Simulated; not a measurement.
GaS, thickness series

Base system: GaS in the beta-GaS type structure (space group P6_3/mmc, No. 194; layered, stacked along the Cartesian z axis).

```
CELL_PARAMETERS angstrom
      3.59064     0.00000     0.00000
     -1.79532     3.10958     0.00000
      0.00000     0.00000    15.44873
ATOMIC_POSITIONS crystal
  Ga 0.33333 0.66667 0.17077
  Ga 0.66667 0.33333 0.67077
  Ga 0.66667 0.33333 0.82923
  Ga 0.33333 0.66667 0.32923
  S  0.33333 0.66667 0.60035
  S  0.66667 0.33333 0.10035
  S  0.66667 0.33333 0.39965
  S  0.33333 0.66667 0.89965
```

Free-standing slabs (4 atom(s) a layer) normal to the stacking axis with 15 Å of vacuum; in-plane cell relaxed.

Computed with Kohn–Sham DFT with the PBE-D3(BJ) functional, run with PAW and 420 eV plane waves, no spin-orbit coupling.

```csv
variant,band gap,thickness between the outermost nuclei,gap character,smallest direct gap
base,1.56 eV,–,–,1.65 eV
1 layer,2.54 eV,4.64 Å,?,2.72 eV
3 layers,?,20.10 Å,"indirect, K–Γ (90 % along) → M",1.99 eV
4 layers,1.77 eV,27.81 Å,"indirect, Γ → M",?
```

What belongs in the blanks?


- 1 layer, gap character: indirect, on the Γ–K line nearer Γ → M
- 3 layers, band gap: 1.88 eV
- 4 layers, smallest direct gap: 1.88 eV

Whether these cells are dynamically stable was not tested. k-point labels follow each cell's own Brillouin zone.
